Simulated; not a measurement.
ZrAl3 (I4/mmm, No. 139), treated with r²SCAN (plane waves, PAW).

Settings: plane-wave cutoff 560 eV, 20×20×20 k mesh, Fermi–Dirac smearing 0.05 eV, scalar-relativistic PAW data made under PBE.

The cell is scaled about its equilibrium volume:

Shape and atoms are relaxed at each volume.

| V (Å³/atom) | P (GPa) | c (Å) | a (Å) |
|---|---|---|---|
| 16.542 | 4.87 | 16.971 | 3.949 |
| 16.887 | 2.31 | 17.099 | 3.975 |
| 17.232 | 0.00 | 17.223 | 4.001 |
| 17.576 | -2.10 | 17.347 | 4.026 |
| 17.921 | -3.99 | 17.470 | 4.051 |
